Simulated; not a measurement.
A structure of Pt-slab on Ti-slab (a run towards one local minimum of the spacing) (facing Pt atop Ti, held by symmetry; layers strained to one cell) off equilibrium:

```
CELL_PARAMETERS angstrom
      2.87922     0.00000     0.00000
     -1.43961     2.49348     0.00000
      0.00000     0.00000    34.37100
ATOMIC_POSITIONS crystal
  Ti 0.33333 0.66667 0.26185
  Ti 0.66667 0.33333 0.32877
  Ti 0.33333 0.66667 0.39568
  Ti 0.66667 0.33333 0.46260
  Pt 0.66667 0.33333 0.54011
  Pt 0.00000 0.00000 0.60612
  Pt 0.33333 0.66667 0.67214
  Pt 0.66667 0.33333 0.73815
```

Calculation: PBE+D3(BJ) (plane waves to 420 eV, PAW). Spin–orbit coupling is left out; the runs are not spin-polarised. Its k-point mesh 18×18×1, Fermi–Dirac width 0.05 eV. A dipole correction is on.

Q: What forces act on the atoms (eV/Å, in the order given)?

A: 
```
atom     Fx     Fy      Fz
----  -----  -----  ------
Ti1   0.000  0.000   0.398
Ti2   0.000  0.000  -0.497
Ti3   0.000  0.000   0.304
Ti4   0.000  0.000   1.241
Pt5   0.000  0.000  -1.177
Pt6   0.000  0.000   0.301
Pt7   0.000  0.000  -0.196
Pt8   0.000  0.000  -0.372
```
